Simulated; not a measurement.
# Step by step: energy of one form of SnS over another

This concerns the energy of one form of SnS over another. The value is E(A) − E(B), in meV per atom.

A: SnS (Pnma), 8 atoms in the cell.
```xyz
8
Lattice="0.0000 3.9981 0.0000 0.0000 0.0000 4.2648 11.1488 0.0000 0.0000" Properties=species:S:1:pos:R:3 pbc="T T T"
Sn     6.8934     0.9995     1.6518
Sn     4.2554     2.9986     2.6131
Sn     9.8298     2.9986     3.7842
Sn     1.3190     0.9995     0.4807
S      3.9354     0.9995     0.1076
S      7.2134     2.9986     4.1572
S      1.6390     2.9986     2.2400
S      9.5098     0.9995     2.0248
```

B: SnS (rock salt, Fm-3m), 2 atoms in the cell; this is a cell whose start was taken from, or built on, an entry of a structure database, and that this text hasn't matched to a measured one.
```
CELL_PARAMETERS angstrom
      0.00000     2.88638     2.88638
      2.88638     0.00000     2.88638
      2.88638     2.88638     0.00000
ATOMIC_POSITIONS crystal
  Sn 0.50000 0.50000 0.50000
  S  0.00000 0.00000 0.00000
```

The program with PAW potentials; structures come from PBE+D3(BJ) relaxations, nuclei static, no net charge. The program runs with its default PAW set. Other levels take these structures. The lattices are those relaxed with PBE+D3(BJ), so at other levels the solids can be strained, which adds to the spread. A dispersion term (D3(BJ), or D4 for r2SCAN) was computed beside these levels and is taken off wherever the name lacks it. Spin-orbit coupling is left out. No phonons were computed, so the higher form may be unstable once its symmetry is let go.

Total energies of the cells in eV, at zero smearing width. They compare only within one column; the weights balance every element.

| cell | atoms | weight | PBE | LDA |
|---|---|---|---|---|
| A: SnS (Pnma) | 8 | +1 | -27708.64912 | -27000.05786 |
| B: SnS (rock salt) | 2 | −4 | -6927.08468 | -6749.93181 |

PBE: (-27708.64912) − 4 × (-6927.08468) = -0.310 eV; dividing by 8 atoms gives -39 meV/atom.

LDA: (-27000.05786) − 4 × (-6749.93181) = -0.331 eV; dividing by 8 atoms gives -41 meV/atom.

What follows from the PBE value: Against the thermal energy at 300 K, k_BT = 25.9 meV, the difference of 38.8 meV per atom is 1.5 k_BT. To turn the order at 1000 K, where k_BT = 86.2 meV, the higher one would need 0.45 k_B per atom more entropy.
